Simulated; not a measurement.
Start from MgTe in the zinc blende structure (space group F-43m, No. 216).

```
CELL_PARAMETERS angstrom
      0.00000     3.25469     3.25469
      3.25469     0.00000     3.25469
      3.25469     3.25469     0.00000
ATOMIC_POSITIONS crystal
  Mg 0.00000 0.00000 0.00000
  Te 0.25000 0.25000 0.25000
```

Cartesian axes are those of the cell as printed.

Level of theory: DFT with PBE, PAW potentials and a 420 eV plane-wave cutoff, spin-orbit coupling left out.

Base values:

Band gap: 2.33 eV
Pressure: -0.01 GPa

The change: compressive biaxial strain of 2.00 % in the plane normal to [001], as in epitaxy on a mismatched substrate; the out-of-plane cell vector and the atoms relax.

Predict the new out-of-plane strain.

The out-of-plane strain comes out as +2.52 %.

What happens to the energy relative to the base?

The energy grows by 3.2 meV/atom.

What does the calculation give for the band gap after the change?

The band gap grows by 0.01 eV (2.33 eV → 2.34 eV).

Predict the new pressure.

The pressure (mean of the normal stresses, compression positive) goes up by 0.51 GPa to 0.50 GPa.

Spin-orbit coupling, missing from the scalar runs, can matter with Te. Whether these cells are dynamically stable was not tested.
